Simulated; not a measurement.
Given:

```xyz
2
Lattice="0.0000 2.6182 2.5517 2.6182 0.0000 2.5517 2.6182 2.6182 0.0000" Properties=species:S:1:pos:R:3 pbc="T T T"
Be     0.0000     0.0000     0.0000
Se     1.3091     1.3091     1.2759
```

Calculation: r2SCAN with spin-orbit coupling, rigid bands (plane waves, PAW). Condition of this run: biaxial stress xx = yy = -2 GPa (compression positive) (the target of the relaxation). Cell: cell and atoms relaxed with r2SCAN, then loaded as said.

Task: What conductivity effective mass do dilute holes have at 300 K?

Result: 0.60 (x), 0.60 (y), 0.49 (z) mₑ.

Task: What conductivity effective mass do dilute electrons have at 300 K?

Result: 0.29 (x), 0.29 (y), 0.84 (z) mₑ.

Task: And the band gap?

Result: 2.85 eV at this level; semilocal functionals usually fall short of the measured gap.

Rigid bands, one relaxation time for all states, no polarons.
